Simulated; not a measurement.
## V2N: pressure series

Start from V₂N (space group P-31m, No. 162; a = 4.850 Å, c = 4.490 Å; a cell from a computed database, its experimental status unchecked).

Cell and atoms are relaxed at each pressure.

Calculations: PBEsol (PAW; 420 eV plane waves; no spin-orbit coupling).

Two rows of this table had their results exchanged by mistake.

```
pressure          volume per atom (Å³)  shortest distance (Å)  band gap
----------------  --------------------  ---------------------  --------
pressure −2 GPa                  10.24                  1.975      zero
pressure −1 GPa                  10.00                  1.959      zero
pressure 0.3 GPa                 10.15                  1.969      zero
pressure 0.7 GPa                 10.14                  1.968      zero
pressure 1.5 GPa                 10.11                  1.967      zero
pressure 3 GPa                   10.06                  1.963      zero
pressure 5 GPa                   10.20                  1.972      zero
pressure 7.5 GPa                  9.92                  1.954      zero
pressure 10 GPa                   9.84                  1.948      zero
```

**Question.** Which two?

**Answer.** The rows for pressure −1 GPa and pressure 5 GPa: the volume has to fall steadily with pressure, so 10.20 Å³ belongs to pressure −1 GPa and 10.00 Å³ to pressure 5 GPa.

Load acts through the strain it causes; cell and atoms are relaxed under it. Whether these cells are dynamically stable was not tested. Competing high-pressure phases were not computed. Seeded moments were not kept for the base. All final runs are without spin polarisation. An odd electron count without spin: V2N.
